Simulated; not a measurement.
Structure of molten Si$_{28}$C$_{16}$N$_{24}$H$_{16}$ (periodic cell): The frame is taken from the liquid, at a set temperature of 3300 K (mean kinetic temperature of the stretch 3437 K), run with the CHGNet potential and a short-range wall. N atoms were pushed apart under 1.9 Å during the dynamics, to hinder bonds among them. The volume is set by the preparation, not predicted. It is a model cell: composition and starting density were chosen by hand, and all elements were melted together. Levels lie close to the Fermi energy in this frame, and no moments were tried. The stretch lasted under a few ps.

```xyz
84
Lattice="9.9654 0.0000 0.0000 0.0000 9.9654 0.0000 0.0000 0.0000 9.9654" Properties=species:S:1:pos:R:3 pbc="T T T"
Si     5.4430     0.1495     2.5171
Si     0.1134     8.7970     2.0220
Si     2.6395     3.8855     5.6202
Si     7.6911     6.3376     0.0715
Si     0.7231     1.1906     4.1090
Si     7.3247     7.0765     4.7605
Si     1.1224     2.1101     1.7044
Si     5.8596     3.7405     2.8632
Si     7.5423     0.1909     1.3285
Si     4.4489     8.3466     1.1349
Si     8.4426     3.2440     2.8237
Si     4.0653     8.3252     4.8182
Si     8.8345     0.4534     6.8241
Si     5.4721     2.4962     6.9724
Si     0.0998     6.6059     4.3007
Si     5.8133     5.7013     7.3014
Si     5.8820     8.9149     8.5983
Si     7.6702     4.8527     5.3081
Si     8.5002     3.2146     0.1452
Si     0.5441     8.0735     9.1869
Si     5.0917     6.7556     3.9118
Si     0.6398     6.2542     0.5954
Si     7.5652     2.3485     4.9056
Si     2.8912     7.3776     2.7535
Si     1.5637     6.1663     6.9411
Si     6.8796     1.5848     8.3966
Si     3.3619     0.4053     5.4864
Si     4.5240     2.2252     1.6748
C      1.4706     0.4393     5.8329
C      0.0234     3.5064     1.1022
C      0.9405     4.5879     1.3029
C      6.1068     1.5052     3.0025
C      6.0598     4.5922     8.8492
C      7.9822     1.4083     9.9560
C      2.9697     6.8871     6.5903
C      8.0287     8.7450     3.8617
C      7.0503     1.6056     6.4176
C      6.1244     7.3940     0.6951
C      0.2150     2.1281     7.7770
C      8.8864     8.5057     8.0367
C      4.8329     0.2152     8.0664
C      0.6339     0.9361     7.0661
C      2.0086     2.2407     9.6319
C      5.4979     3.1503     8.7380
N      0.2464     0.6125     2.2830
N      8.4208     5.9958     3.9505
N      1.1644     4.4999     6.6510
N      5.3922     7.4743     7.3414
N      7.3036     5.9939     6.3711
N      2.4607     5.3399     3.5818
N      5.1915     9.0860     3.8938
N      2.8165     7.9025     1.0294
N      9.4409     2.3338     4.0154
N      9.0518     2.9611     7.9234
N      8.8603     8.3807     3.0817
N      4.0690     0.2140     7.1032
N      1.8140     2.2321     3.4791
N      2.4415     2.5345     0.8785
N      9.4632     6.9511     9.7423
N      6.5244     3.7355     4.7226
N      7.3795     1.4471     3.3423
N      0.2768     6.8366     5.9948
N      7.8557     8.8399     8.6754
N      1.4281     2.1514     8.5981
N      7.1286     4.6628     9.5625
N      0.9035     7.4109     2.9220
N      4.1708     9.8841     1.2974
N      2.9784     8.0914     5.9900
H      8.0193     5.7549     1.4010
H      4.7289     5.1916     6.4195
H      8.1451     8.9132     6.1780
H      9.4396     3.9097     7.4906
H      2.5503     8.8364     0.8921
H      8.4997     8.2376     5.8383
H      8.1626     8.9449     1.0262
H      0.4191     7.9691     5.6115
H      4.4155     3.0110     9.2424
H      5.4749     6.3708     1.2079
H      1.5544     6.4151     8.9194
H      3.3746     5.7634     3.7799
H      2.5630     4.4362     3.0230
H      2.8138     2.8555     3.2905
H      2.9945     8.2782     3.9052
H      4.7593     7.7972     6.6056
```

All values below come from PBE, scalar-relativistic without spin-orbit coupling (plane waves to 420 eV, PAW). Sampling: the zone centre alone; Fermi-Dirac width 0.1 eV; no spin polarisation. One k-point is coarse where levels lie close to the Fermi energy, as here: forces can move by some tenths of an eV/Å on a denser mesh.

Question: What static pressure (without the ions' kinetic part) does the frame have on this sampling and cutoff?

Answer: 5.51 GPa

Question: Predict the force on each atom.

Answer: 
```csv
atom,Fx,Fy,Fz
Si1,-2.45,-8.26,-1.42
Si2,1.92,1.29,-1.87
Si3,-2.87,1.45,1.49
Si4,0.05,1.21,1.75
Si5,-0.60,-1.28,1.36
Si6,-1.26,2.40,0.85
Si7,-3.33,-1.48,5.39
Si8,-0.10,-0.13,1.24
Si9,-0.87,2.38,0.21
Si10,4.76,-4.19,-1.89
Si11,1.49,-1.33,-0.34
Si12,3.10,2.18,-0.32
Si13,-1.33,-1.02,-0.55
Si14,-2.74,0.73,-3.35
Si15,-0.46,-1.02,-1.70
Si16,-0.25,3.00,-0.38
Si17,1.73,-5.56,-0.48
Si18,2.94,-2.56,-2.54
Si19,-2.09,-1.58,-2.69
Si20,2.10,4.16,-2.01
Si21,2.75,-1.59,-2.27
Si22,4.48,-4.21,3.42
Si23,2.23,-1.58,-1.09
Si24,-3.33,-3.10,-1.70
Si25,-5.50,-4.64,2.02
Si26,1.02,-0.67,2.45
Si27,-1.99,2.31,2.88
Si28,0.01,0.53,-0.11
C29,-1.20,2.21,0.55
C30,0.94,1.57,1.26
C31,-1.51,0.18,-0.51
C32,-0.96,9.15,0.05
C33,-1.66,-2.81,-1.99
C34,-0.89,0.94,-0.30
C35,4.62,5.90,-2.44
C36,-1.52,0.72,0.65
C37,0.37,-1.05,3.19
C38,-2.43,-1.22,0.46
C39,3.50,-1.27,1.15
C40,-1.65,2.99,0.07
C41,0.48,2.09,0.32
C42,-2.32,0.59,-4.31
C43,0.22,1.18,1.61
C44,-0.73,0.91,0.30
N45,1.48,-1.04,0.28
N46,1.09,-1.99,1.60
N47,3.37,-0.32,-1.16
N48,1.25,0.67,3.13
N49,-0.99,1.11,1.56
N50,-0.49,-0.41,0.38
N51,1.71,-0.23,-1.49
N52,-0.37,-4.19,0.75
N53,-3.41,2.45,2.03
N54,2.45,0.93,1.15
N55,-1.67,0.27,0.44
N56,-1.09,0.61,-1.57
N57,5.18,3.55,-4.12
N58,3.66,-1.42,-4.87
N59,-8.37,-2.49,-0.26
N60,-1.12,-0.21,-1.11
N61,1.25,0.72,1.16
N62,-0.34,3.86,-3.04
N63,-1.06,-1.14,-0.51
N64,-0.57,1.71,0.15
N65,3.55,0.86,1.18
N66,2.84,0.08,0.04
N67,1.19,5.70,1.53
N68,-2.56,-4.66,4.50
H69,0.26,0.11,0.42
H70,-0.01,-0.60,0.04
H71,0.27,-0.24,-0.67
H72,-0.53,-1.47,0.40
H73,-1.66,1.96,-0.41
H74,-0.99,-0.55,-0.09
H75,1.48,-1.85,-0.49
H76,0.30,-1.91,2.07
H77,2.23,-0.03,-1.14
H78,1.31,1.63,-1.69
H79,0.13,0.04,-0.20
H80,0.72,-1.46,0.82
H81,-0.10,1.92,0.09
H82,-2.44,-2.76,1.12
H83,-3.07,1.41,-1.33
H84,0.44,-0.12,0.90
```
(forces in eV/Å)
